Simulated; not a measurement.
Base system: AgCl in the rock salt structure (space group Fm-3m, No. 225).

```xyz
2
Lattice="0.0000 2.8057 2.8057 2.8057 0.0000 2.8057 2.8057 2.8057 0.0000" Properties=species:S:1:pos:R:3 pbc="T T T"
Ag     0.0000     0.0000     0.0000
Cl     2.8057     2.8057     2.8057
```

Cartesian axes are those of the cell as printed.

The values are results of PBE/PAW, scalar-relativistic without spin-orbit coupling, not measurements.

Strains are applied to the cell and any free atomic positions relax.

One change was made to it. Results:

```json
[
 {"quantity": "band gap", "base": "0.92 eV", "after": "0.86 eV"},
 {"quantity": "pressure (mean of the normal stresses, compression positive)", "base": "0.0 kbar", "after": "-10.8 kbar"},
 {"quantity": "smallest direct gap", "base": "2.88 eV", "after": "2.82 eV"}
]
```

### Question
Which of these changes matches the shifts?
A. uniaxial strain ε_zz = +3.00 %
B. uniaxial strain ε_zz = −3.00 %
C. uniaxial strain ε_zz = −1.00 %
D. uniaxial strain ε_zz = +0.50 %

### Answer
A, uniaxial strain ε_zz = +3.00 %. For comparison, the pressure in the other runs: uniaxial strain ε_zz = +0.50 % gives -2.0 kbar; uniaxial strain ε_zz = −3.00 % gives 14.7 kbar; uniaxial strain ε_zz = −1.00 % gives 4.4 kbar.

No phonon test of stability was made.
